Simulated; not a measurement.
Start of a relaxation of TaSi2 (CrSi2 (C40) type start, 36-atom cell) (held in this type by symmetry, stable or not):

```
CELL_PARAMETERS angstrom
     -4.76863     0.00000    -6.52141
      4.76863     0.00000    -6.52141
      0.00000    -8.25951     0.00000
ATOMIC_POSITIONS crystal
  Ta 0.79167 0.04167 0.25000
  Ta 0.29167 0.54167 0.25000
  Ta 0.54167 0.29167 0.75000
  Ta 0.04167 0.79167 0.75000
  Ta 0.25000 0.25000 0.50000
  Ta 0.75000 0.75000 0.50000
  Ta 0.00000 0.50000 0.00000
  Ta 0.50000 0.00000 0.00000
  Ta 0.20833 0.95833 0.25000
  Ta 0.70833 0.45833 0.25000
  Ta 0.95833 0.20833 0.75000
  Ta 0.45833 0.70833 0.75000
  Si 0.25000 0.25000 0.15861
  Si 0.75000 0.75000 0.15861
  Si 0.00000 0.50000 0.65862
  Si 0.50000 0.00000 0.65862
  Si 0.46437 0.70229 0.07931
  Si 0.96437 0.20229 0.07931
  Si 0.21437 0.95229 0.57931
  Si 0.71437 0.45229 0.57931
  Si 0.54771 0.28563 0.42069
  Si 0.04771 0.78563 0.42069
  Si 0.29771 0.53563 0.92069
  Si 0.79771 0.03563 0.92069
  Si 0.50000 0.00000 0.34138
  Si 0.00000 0.50000 0.34138
  Si 0.25000 0.25000 0.84139
  Si 0.75000 0.75000 0.84139
  Si 0.95229 0.21437 0.42069
  Si 0.45229 0.71437 0.42069
  Si 0.70229 0.46437 0.92069
  Si 0.20229 0.96437 0.92069
  Si 0.53563 0.29771 0.07931
  Si 0.03563 0.79771 0.07931
  Si 0.28563 0.54771 0.57931
  Si 0.78563 0.04771 0.57931
```

These are PBE (plane waves to 420 eV, PAW) values and carry that method's errors. Spin–orbit coupling is left out; the runs are not spin-polarised. Its k-point mesh 4×4×4, Fermi–Dirac width 0.05 eV.

Held fixed: nothing of the cell; free forces relaxed under 0.03 eV/Å.

Task: What does it relax into, and how much energy is released?

Result: The energy falls by 0.244 eV per 36-atom cell, and the crystal stays in the C40 type (P6_222), slightly expanded. Read strictly, the end cell has space group C222, but that is an artefact: the k-point mesh of this cell lacks the hexagonal symmetry and distorts the lattice very slightly.

```
CELL_PARAMETERS angstrom
     -4.80778     0.00000    -6.59775
      4.80778     0.00000    -6.59775
      0.00000    -8.31806     0.00000
ATOMIC_POSITIONS crystal
  Ta 0.79172 0.04172 0.25000
  Ta 0.29172 0.54172 0.25000
  Ta 0.54172 0.29172 0.75000
  Ta 0.04172 0.79172 0.75000
  Ta 0.25000 0.25000 0.50000
  Ta 0.75000 0.75000 0.50000
  Ta 0.00000 0.50000 0.00000
  Ta 0.50000 0.00000 0.00000
  Ta 0.20828 0.95828 0.25000
  Ta 0.70828 0.45828 0.25000
  Ta 0.95828 0.20828 0.75000
  Ta 0.45828 0.70828 0.75000
  Si 0.25000 0.25000 0.15900
  Si 0.75000 0.75000 0.15900
  Si 0.00000 0.50000 0.65900
  Si 0.50000 0.00000 0.65900
  Si 0.46427 0.70258 0.07951
  Si 0.96427 0.20258 0.07951
  Si 0.21427 0.95258 0.57951
  Si 0.71427 0.45258 0.57951
  Si 0.54742 0.28573 0.42049
  Si 0.04742 0.78573 0.42049
  Si 0.29742 0.53573 0.92049
  Si 0.79742 0.03573 0.92049
  Si 0.50000 0.00000 0.34100
  Si 0.00000 0.50000 0.34100
  Si 0.25000 0.25000 0.84100
  Si 0.75000 0.75000 0.84100
  Si 0.95258 0.21427 0.42049
  Si 0.45258 0.71427 0.42049
  Si 0.70258 0.46427 0.92049
  Si 0.20258 0.96427 0.92049
  Si 0.53573 0.29742 0.07951
  Si 0.03573 0.79742 0.07951
  Si 0.28573 0.54742 0.57951
  Si 0.78573 0.04742 0.57951
```
